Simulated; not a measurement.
(In,Ga)2O3: Ga$_{3}$In$_{5}$O$_{12}$

A 80-atom cell of (In,Ga)2O3 started in the bixbyite structure, site fractions In 0.625, Ga 0.375, short-range order +0.02 among the nearest mixed sites (0 is random, a negative value favours unlike neighbours), space group P1 at the end.

The mixing enthalpy is taken against the end members in the bixbyite type (which need not be the stable form of Ga2O3), relaxed in the same cell and mesh.

Computed with PBE (plane waves to 420 eV, PAW). No spin–orbit coupling; PBE gaps are too small against experiment. Its k-point mesh 2×2×2 shifted by 0.5, 0.5, 0.5, Fermi–Dirac width 0.01 eV.

volume per atom: 12.36 Å³
In–O bonds: 2.198 Å on average, from 2.101 to 2.294 (120)
Ga–O bonds: 2.066 Å on average, from 1.944 to 2.236 (71)
mixing enthalpy per site of the mixed sublattice: 89 meV
departure of the mean lattice parameter from Vegard's line: under 0.15 %, inside the noise of the relaxations
PBE gap over the mesh and listed points off it: 1.15 eV

```xyz
80
Lattice="9.9687 0.0486 -0.0310 0.0486 9.9579 0.0197 -0.0310 0.0197 9.9641" Properties=species:S:1:pos:R:3 pbc="T T T"
In     7.4211     2.5734     2.4607
In     2.5963     7.5033     7.4927
In     2.5086     2.4065     2.4768
Ga     7.4516     7.5666     7.4906
In     2.5323     7.5044     2.3950
In     7.4169     2.5825     7.5557
Ga     2.5489     2.4370     7.5455
In     7.4414     7.5498     2.3784
In     9.9362     2.5392     4.6731
Ga     5.0482     7.5823     9.6191
In     0.2729     5.0057     2.4697
Ga     5.3272     0.0276     7.5475
In     4.7167     4.9923     7.5449
Ga     9.6118     0.0895     2.4307
In     2.5279     0.3247     4.9943
Ga     7.3868     5.3947    -0.0132
Ga     7.4403     4.7562     4.9449
Ga     2.6455     9.6619    -0.0128
In    -0.0197     7.5856     0.2813
In     4.9770     2.5042     5.3293
In     0.3402     0.0155     7.5102
Ga     5.3338     4.9573     2.4273
In     2.5770     4.6187     0.0048
In     7.4751     9.6684     4.9975
Ga     4.6493     0.0035     2.3971
In     9.5780     5.0679     7.4735
Ga     7.4071     0.3712    -0.0076
In     2.5198     5.2648     4.9778
Ga     4.9748     2.4325     0.3516
In    -0.0429     7.4489     5.3094
In     5.0476     7.4498     4.6016
In     0.0046     2.4659     9.6642
O      3.6045     6.2335     8.9744
O      8.3899     1.2248     3.8603
O      1.1182     3.4473     1.1973
O      6.0853     8.4307     6.2672
O      8.8616     1.5367     1.2152
O      3.9287     6.4837     6.1261
O      6.0329     1.5487     8.9129
O      1.1247     6.5248     3.7763
O      3.9308     3.3129     8.8377
O      8.9491     8.5547     3.6700
O      1.0756     1.0169     3.4363
O      6.2519     6.2338     8.4554
O      8.6974     4.0623     3.5316
O      3.9895     8.9247     8.4714
O      3.3813     3.7166     6.2217
O      8.3998     8.9874     1.0549
O      1.1883     1.6197     6.2587
O      5.9884     6.5495     1.0704
O      3.9662     3.7799     1.5445
O      8.7648     8.8572     6.5873
O      6.0140     3.5839     3.7740
O      1.3147     8.5105     8.8799
O      8.7829     3.5125     6.1575
O      3.9861     8.5071     1.0684
O      3.9894     1.4296     3.7489
O      8.8100     6.7556     8.6506
O      6.0740     1.1060     1.4875
O      1.1772     6.0814     6.5535
O      3.9031     5.9707     3.3110
O      8.7252     1.0973     8.5285
O      6.1163     8.9729     3.3740
O      1.2321     3.7980     8.3692
O      1.5441     3.7541     3.8848
O      6.5782     8.8965     8.8708
O      1.5596     8.7783     6.0723
O      6.4776     3.9490     1.0169
O      1.1688     9.0459     1.5044
O      6.2078     4.0225     6.4112
O      8.6914     6.0898     1.3281
O      3.8403     1.0705     6.6769
O      3.5059     1.0931     1.0410
O      8.2507     6.2077     6.0072
O      3.5157     8.8017     3.7745
O      8.3555     4.0025     8.9755
O      1.6996     1.1723     8.8980
O      6.5747     6.1081     3.7739
O      1.5141     6.1845     1.0238
O      6.4583     1.1483     6.2314
```
